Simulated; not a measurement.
# Alloy series in VN

Consider VN in the rock salt structure (space group Fm-3m, No. 225).

```
VN
1.0
    0.00000     2.05846     2.05846
    2.05846     0.00000     2.05846
    2.05846     2.05846     0.00000
N V
1 1
Direct
  0.00000   0.00000   0.00000
  0.50000   0.50000   0.50000
```

The other end (x = 1) is TaN in the rock salt structure (space group Fm-3m, No. 225): 10.77 Å³/atom, gap zero; this end may not be an ambient phase.

Ta replaces a fraction x of V; each row is one arrangement (x, atoms in the cell, starting space group or random), fully relaxed.

Computed with an electronic-structure code, PBE, PAW, cutoff 420 eV, without spin-orbit coupling, earlier PAW set.

Notes on the quantities. mixing energy: to 0.01 eV only: unlike meshes or grids; deviation of the volume from the linear: Vegard-type) interpolation.

| variant | mixing energy | density | deviation of the volume from the linear |
|---|---|---|---|
| base | – | 6.18 g/cm³ | – |
| x(Ta) = 0.25, 8 atoms, I4/mmm | -0.02 eV/atom | 8.60 g/cm³ | +1.9 % |
| x(Ta) = 0.25, 8 atoms, R-3m | +0.01 eV/atom | (not shown) | (withheld) |
| x(Ta) = 0.25, 8 atoms, Pm-3m | (withheld) | 8.65 g/cm³ | +1.3 % |
| x(Ta) = 0.333, 6 atoms, Immm | -0.02 eV/atom | 9.39 g/cm³ | +1.9 % |
| x(Ta) = 0.333, 6 atoms, P-3m1 | +0.01 eV/atom | (not shown) | (withheld) |
| x(Ta) = 0.667, 6 atoms, Immm | (withheld) | 12.30 g/cm³ | +1.5 % |

What belongs in the blanks?


- x(Ta) = 0.25, 8 atoms, R-3m, deviation of the volume from the linear: +0.5 %
- x(Ta) = 0.25, 8 atoms, Pm-3m, mixing energy: -0.01 eV/atom
- x(Ta) = 0.333, 6 atoms, P-3m1, deviation of the volume from the linear: +0.6 %
- x(Ta) = 0.667, 6 atoms, Immm, mixing energy: -0.03 eV/atom

The magnetic state is the one reached from the starting moments; the real material's order can differ, and small cells can't hold many antiferromagnetic ones. Each cell is one ordered arrangement of few atoms, which overstates ordering effects compared with a random alloy. No phonon test of stability was made. Starting moments died away, wholly or in part, for x(Ta) = 0.25, 8 atoms, I4/mmm, the base, x(Ta) = 0.25, 8 atoms, R-3m and x(Ta) = 0.25, 8 atoms, Pm-3m and more; another magnetic solution may exist. Spin-polarised in the final run: TaV3N4 in the I4/mmm arrangement and Ta2VN3; the other runs, including TaV3N4 in the R-3m and Pm-3m arrangements, are not. This is not the structure that TaN has at room temperature and ambient pressure.
